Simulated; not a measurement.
Cost and result by functional for the adsorption energy of F on the 1x1 (111) surface of fcc Al, one in a 2x2 cell, started at the site 'top Al', in the program (plane waves, PAW). Single points on the PBE structure, on one kind of machine; costs are rough ratios of the slab run's core time (references not counted) to the cheapest single point. r2SCAN's cost holds its higher cutoff (500 against 420 eV). Differences are taken against r2SCAN for comparison alone: no measured value is at hand, so the table doesn't rank accuracy.

Slab: 17 atoms, 7.0 Å thick at the start under the adsorbate (thin: gaps and levels are the slab's own); k 6x6x1, smearing 0.1 eV, dipole-corrected; 8 atoms held, the rest relaxed; held to the start's symmetry, so lower structures may exist; no spin, no spin-orbit, no U, no dispersion correction. At the end it is bonded to Al. In PBE it is, or lies within 0.03 eV of, the lowest of the starts that converged. These notes are the PBE run's. Adsorption energies are against ½ F2(g). A negative adsorption energy means that the adsorbate is more stable on the surface than in its reference.

```tsv
functional	relative cost	adsorption energy (eV)	less r2SCAN (eV)
RPBE	1	-3.89	0.35
r2SCAN	2	-4.24	0.00
PBE (the relaxed run's value)	–	-4.01	0.23
```

The values span 0.35 eV, while the single points' costs differ by a factor of roughly 2. Differences are of unrounded values.

The program is a first-principles code.
